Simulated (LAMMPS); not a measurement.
Pressure dependence of CdS (wurtzite) at 1050 K, from the crystal.

All values are model results, not measurements: classical MD, pair style sw, file CdTeZnSeHgS0.sw; code LAMMPS.

```tsv
P (GPa)	state	volume	coordination number of Cd by S
0	crystal; no diffusion seen in 30 ps	25.3723 ± 0.0008 Å³/atom	4.00 (counted to 3.34 Å)
2	crystal; no diffusion seen in 30 ps	24.5484 ± 0.0007 Å³/atom	4.00 (counted to 3.26 Å)
5	crystal; no diffusion seen in 30 ps	23.4849 ± 0.0005 Å³/atom	4.00 (counted to 3.22 Å)
```

Caution: a run this short can hold a crystal over, or a liquid under, the potential's own melting point, which these runs don't give. It can also hold wurtzite where another crystal is stable: real CdS turns to sixfold-coordinated rock salt under pressure, well before 5 GPa, so the last row is no sign that wurtzite is the stable phase there.

Estimate the isothermal bulk modulus at zero pressure. A parabola P(ln V) through the three points gives −dP/d ln V = 58 GPa at zero pressure.

States go by the mean squared displacement: a species diffuses where it passes 1.5 Å², still rises and gives D over 1e-6 cm²/s; a crystal has left its structure where atoms lie 0.35 Å off their sites on average or a cubic box changes its shape by 3 %, or the axial ratios of another lie 8 % off the starting cell's, which the potential's own relaxation can also do.

Uncertainties are statistical and leave out the potential's own error.
